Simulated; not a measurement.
Worked example: self-consistent single point of a (001) slab of FeNiPt6 (cut from a parent of space group no. 123; 8 atoms in the cell) in the unnamed code.

Level of theory: LDA (PW92), default PAW files made with PBE (plane waves; the unnamed code).

The change in words: vacuum of 5 angstrom (first run: 14 Å). Reference geometry:
```
CELL_PARAMETERS angstrom
      3.85833     0.00000     0.00000
      0.00000     3.85833     0.00000
      0.00000     0.00000    19.76610
ATOMIC_POSITIONS crystal
  Fe 0.00000 0.00000 0.64586
  Ni 0.00000 0.00000 0.45170
  Pt 0.50000 0.50000 0.64586
  Pt 0.50000 0.50000 0.45170
  Pt 0.50000 0.00000 0.35414
  Pt 0.50000 0.00000 0.54927
  Pt 0.00000 0.50000 0.35414
  Pt 0.00000 0.50000 0.54927
```
Moments meant for the start (each program seeds them in its own way; μB, in the order of the atoms Fe Ni Pt Pt Pt Pt Pt Pt): 4.0 2.0 0.0 0.0 0.0 0.0 0.0 0.0.

Reference input (self-consistent single point, DFT, LDA (PW92), plane waves, default PAW files made with PBE): basis.ecutwfc = 420 eV; kpoints.mp_grid.grid = 5 5 1; hamiltonian.xc = lda; hamiltonian.pseudopotentials = {kind: paw} (the program's default PAW files); magnetization.spin_polarized = true; scf.occupations.method = gaussian; scf.occupations.width = 0.1 eV. This run's input differs from it in these lines:

Unnamed-code input:
```diff
@@ -4,12 +4,12 @@
     - [0.000000, 3.858331, 0.000000]
-    - [0.000000, 0.000000, 19.766104]
+    - [0.000000, 0.000000, 10.766089]
   atoms:
-    - { symbol: Fe, position: [0.000000, 0.000000, 0.645858], spin: 4.0 }
-    - { symbol: Ni, position: [0.000000, 0.000000, 0.451703], spin: 2.0 }
-    - { symbol: Pt, position: [0.500000, 0.500000, 0.645858] }
-    - { symbol: Pt, position: [0.500000, 0.500000, 0.451703] }
-    - { symbol: Pt, position: [0.500000, 0.000000, 0.354142] }
-    - { symbol: Pt, position: [0.500000, 0.000000, 0.549269] }
-    - { symbol: Pt, position: [0.000000, 0.500000, 0.354142] }
-    - { symbol: Pt, position: [0.000000, 0.500000, 0.549269] }
+    - { symbol: Fe, position: [0.000000, 0.000000, 0.767789], spin: 4.0 }
+    - { symbol: Ni, position: [0.000000, 0.000000, 0.411329], spin: 2.0 }
+    - { symbol: Pt, position: [0.500000, 0.500000, 0.767789] }
+    - { symbol: Pt, position: [0.500000, 0.500000, 0.411329] }
+    - { symbol: Pt, position: [0.500000, 0.000000, 0.232211] }
+    - { symbol: Pt, position: [0.500000, 0.000000, 0.590456] }
+    - { symbol: Pt, position: [0.000000, 0.500000, 0.232211] }
+    - { symbol: Pt, position: [0.000000, 0.500000, 0.590456] }
 basis:
```

Log, with long lists cut:

```
SCF iter   1: F=—  HF=-83660.386012 eV  |F-HF|=—  |Δ(HF+E_count)|=         —  Δρ=8.30e-2 (↑5.59e-2 ↓8.30e-2)  dr2=1.86e1  dr2_m=4.10e0  M=4.189 μB ∫|m|=4.372 μB  β_m=0.30  ethr=3.10e-3  ⟨swp⟩=6.1  Hψ=3907  notcnv=0  defer=18
Mixer restart at iter 1: flushing history
all-band conjugate gradients solve this SCF's bands
preconditioner: auto → none
   [... lines left out ...]
SCF iter  38: F=—  HF=-83659.056431 eV  |F-HF|=—  |Δ(HF+E_count)|=   2.70e-8  Δρ=1.60e-6 (↑1.53e-6 ↓1.60e-6)  dr2=8.75e-9  dr2_m=1.55e-9  M=5.400 μB ∫|m|=5.591 μB  β_m=0.36  ethr=8.00e-12  ⟨swp⟩=2.0  Hψ=1679  notcnv=0  defer=102
SCF iter  39: F=-83659.056431 eV  HF=-83659.056431 eV  |F-HF|=2.24e-8  |Δ(HF+E_count)|=   1.29e-8  Δρ=2.66e-6 (↑8.45e-7 ↓2.66e-6)  dr2=2.43e-8  dr2_m=1.57e-9  M=5.400 μB ∫|m|=5.591 μB  ethr=6.16e-12  ⟨swp⟩=8.6  Hψ=4086  notcnv=0
SCF 1 converged in 39 iterations: F = -83659.056431 eV  dr2 = 2.43e-8
Magnetization: 5.4001 μB (73.7000 up, 68.3000 down)
Absolute magnetization: 5.5919 μB (∫|ρ↑−ρ↓|, with the PAW one-centre terms)
Spin contamination: 0.2028 ħ² per cell (⟨S²⟩ above its minimum at these occupations)
Per-site moments (μB) at R_I (Å): [(3.2569599966735554, 1.1195905604823257), (0.7100849576290837, 1.1251807918623076), (0.27252805721568674, 1.1195905604823257), (0.2249821253141411, 1.1251807918623076), (0.17176048837696276, 1.1251807918623076), [...]
Free energy (F): -83659.056431 eV
Internal energy: -83658.987001 eV  (E = F + TS)
E sigma→0 (E₀):  -83659.021716 eV
Entropy (-TS):   -0.069429 eV (-8.679 meV/atom)
Fermi energy:    13.845312 eV
--- Forces (eV/Å), atoms counted from 1 ---
  atom   1  Fe    -0.00000000     0.00000000    -0.61281262
   [... lines left out ...]
  atom   8  Pt    -0.00000000     0.00000000     0.12464350
--- Stress (GPa, compression-positive) ---
      -14.022157       0.000000       0.000000
        0.000000     -14.022157       0.000000
        0.000000       0.000000      -9.091998
  P = ⅓ Tr σ = -12.3788 GPa (-123.788 kbar)
  The stress holds the Pulay correction. Without it, at fixed plane waves, as pw.x and ABINIT print it: P = -12.4193 GPa
```

The run converged in 39 iterations. 

The starting cell comes from a database of computed structures (which also holds hypothetical and non-ambient phases and stackings), without a prior relaxation at this level. The slab is cut from that crystal, and its faces are unrelaxed. Its lattice was rescaled by up to half a per cent. The magnetic order is the one reached from the typed start; others were not searched systematically. The two faces of this cut differ, and no dipole correction was used.

These are the values that this program gave, and no reference: magnetic slabs can end in a higher state.

Cost on one core of a shared machine: roughly 70 s.
